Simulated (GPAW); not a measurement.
**Several settings converged on a (100) slab of TiB2 (cut from a parent of space group no. 191; 6 atoms in the cell)**

```yaml
crystal:
  lattice:
    - [3.01485, 0.00000, 0.00000]
    - [0.00000, 3.21385, 0.00000]
    - [0.00000, 0.00000, 18.35152]
  atoms:
    - { symbol: Ti, position: [0.25000, 0.00000, 0.42886] }
    - { symbol: B, position: [0.75000, 0.50000, 0.38144] }
    - { symbol: B, position: [0.75000, 0.50000, 0.47629] }
    - { symbol: Ti, position: [0.75000, 0.00000, 0.57114] }
    - { symbol: B, position: [0.25000, 0.50000, 0.52371] }
    - { symbol: B, position: [0.25000, 0.50000, 0.61856] }
```

Base method: PBE, GPAW PAW datasets PBE (gpaw-data 1.0.1) (plane waves; GPAW).

Base settings: mode = pw; ecut = 900 eV; xc = PBE; kpts = 5 5 1; mesh shift (steps) = 0 0 0; occupations.name = fermi-dirac; occupations.width = 0.1 eV; nbands = -14; convergence.forces = 0.001 eV/Å; symmetry.symmorphic = false.

The count of work is k-points × plane waves × bands × iterations; it is no time. Core times come from one kind of shared machine, to one figure; runs under 30 s give none.

**The vacuum**

The mesh stays at the base's, so the ladder's end is converged at best in this setting alone.

Only quantities that move along the ladder and can be compared are tabulated.

```csv
vacuum between outermost atoms (Å),free energy less the last step's (meV/atom),largest difference of a force vector from the last step's (eV/Å),count of work / last,core time / last (rough)
3.0,-1.45,0.291,0.18,0.3
5.0,-2.42,0.024,0.22,0.3
7.0,-0.28,0.003,0.29,0.3
10.0,0.02,0.002,0.38,0.3
14.0,0.02,0.002,0.51,0.6
30.0,0.00,0.000,1.0,1
```

Smallest vacuum between outermost atoms (Å) that holds the free energy within 1 meV/atom of the last step, with all finer ones: 7.0, at 0.29 of the last step's count of work and about 0.3 of the last step's time; the step before is off by 2.4 meV/atom.

Smallest vacuum between outermost atoms (Å) that holds the forces within 0.005 eV/Å of the last step, with all finer ones: 7.0, at 0.29 of the last step's count of work and about 0.3 of the last step's time; the step before is off by 0.024 eV/Å.

**The k-point mesh**

Only quantities that move along the ladder and can be compared are tabulated.

| kpts | free energy less the last step's (meV/atom) | largest difference of a force vector from the last step's (eV/Å) | count of work / last | core time / last (rough) |
|---|---|---|---|---|
| 2 2 1 | 130.44 | 0.416 | 0.11 | 0.2 |
| 3 3 1 | 2.90 | 0.301 | 0.11 | 0.2 |
| 5 5 1 | -4.45 | 0.109 | 0.24 | 0.3 |
| 6 6 1 | 0.71 | 0.043 | 0.44 | 0.3 |
| 11 10 1 | 0.00 | 0.000 | 1.0 | 1 |

Coarsest kpts that holds the free energy within 5 meV/atom of the last step, with all finer ones: 3 3 1, at 0.11 of the last step's count of work and about 0.2 of the last step's time; the step before is off by 130 meV/atom.

Coarsest kpts that holds the forces within 0.02 eV/Å: not settled: the last two steps still differ by 0.043 eV/Å, over half the tolerance, so the ladder does not show it.

**The plane-wave cutoff**

The mesh stays at the base's, so the ladder's end is converged at best in this setting alone.

Only quantities that move along the ladder and can be compared are tabulated.

```tsv
ecut	free energy less the last step's (meV/atom)	count of work / last	core time / last (rough)
450 eV	39.06	0.13	0.1
630 eV	20.69	0.21	0.3
900 eV	2.88	0.35	0.4
1080 eV	0.66	0.47	0.4
1800 eV	0.00	1.0	1
```

Coarsest ecut that holds the free energy within 5 meV/atom of the last step, with all finer ones: 900 eV, at 0.35 of the last step's count of work and about 0.4 of the last step's time; the step before is off by 21 meV/atom.

On the base run: the starting cell has typed, rounded lattice constants, without a prior relaxation at this level. The slab is cut from that crystal, and its faces are unrelaxed. Its lattice was rescaled by up to half a per cent. Spin polarisation is off. In the base run, forces exceed 1 eV/Å. Without a gap this mesh is coarse (it stands for a supercell whose shortest in-plane vector is 15 Å).
